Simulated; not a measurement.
# A computed series for Os: response to strain

Take Os in the hcp (Mg type) structure (space group P6_3/mmc, No. 194; a = 2.7290 Å, c = 4.3091 Å; relaxed with 0.1 eV smearing) as the base.

Strains are applied to the cell and any free atomic positions relax.

Method: PBEsol (PAW; 420 eV plane waves; without spin-orbit coupling).

Candidates:
(a) isotropic strain −1.00 %
(b) isotropic strain +2.50 %
(c) isotropic strain +2.00 %
(d) isotropic strain +3.00 %
(e) isotropic strain −0.50 %

Notes on the quantities. energy relative to the base: free energy F.

Question: Order them by energy relative to the base, lowest first.

Answer: (e) isotropic strain −0.50 % (+4.3 meV/atom), (a) isotropic strain −1.00 % (+18 meV/atom), (c) isotropic strain +2.00 % (+63 meV/atom), (b) isotropic strain +2.50 % (+96 meV/atom), (d) isotropic strain +3.00 % (+136 meV/atom)

Whether these cells are dynamically stable was not tested. The final runs are not spin-polarised.
